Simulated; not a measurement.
Al₂O₃ (C2/m, No. 12, 10 atoms in the cell; start mp-7048; a measured phase of this formula has another space group) was calculated with PBEsol (PAW).

Settings: plane-wave cutoff 520 eV, 12×12×6 k mesh (along the axes of the cell as run), Fermi–Dirac smearing 0.01 eV, scalar-relativistic PAW data made under PBE.

Computed at the level's own relaxed cell.

```yaml
crystal:
  lattice:
    - [5.90544, -1.45964, -0.00191]
    - [5.90544, 1.45964, -0.00191]
    - [-1.36829, 0.00000, 5.46677]
  atoms:
    - { symbol: Al, position: [0.90913, 0.90913, 0.20365] }
    - { symbol: Al, position: [0.09087, 0.09087, 0.79635] }
    - { symbol: Al, position: [0.65802, 0.65802, 0.31749] }
    - { symbol: Al, position: [0.34198, 0.34198, 0.68251] }
    - { symbol: O, position: [0.83830, 0.83830, 0.89020] }
    - { symbol: O, position: [0.16170, 0.16170, 0.10980] }
    - { symbol: O, position: [0.50494, 0.50494, 0.74314] }
    - { symbol: O, position: [0.49506, 0.49506, 0.25686] }
    - { symbol: O, position: [0.17326, 0.17326, 0.56584] }
    - { symbol: O, position: [0.82674, 0.82674, 0.43416] }
```

List the 32 lowest band energies at Γ above −25 eV (eV, relative to the valence band maximum), grouping those that round alike.

At Γ: -19.11, -17.53, -17.42, -17.30, -16.98, -16.77, -6.80, -5.97, -5.14, -4.98, -4.12, -3.02, -2.78, -2.61, -2.44, -2.34 (×2), -1.84, -1.56, -1.48, -1.01, -0.63, -0.52, -0.29, 4.54, 7.28, 7.53, 8.48, 9.51, 9.71, 10.21, 11.18.

A start named mp-… is a Materials Project structure, which need not be a measured phase.

The program is a first-principles code.
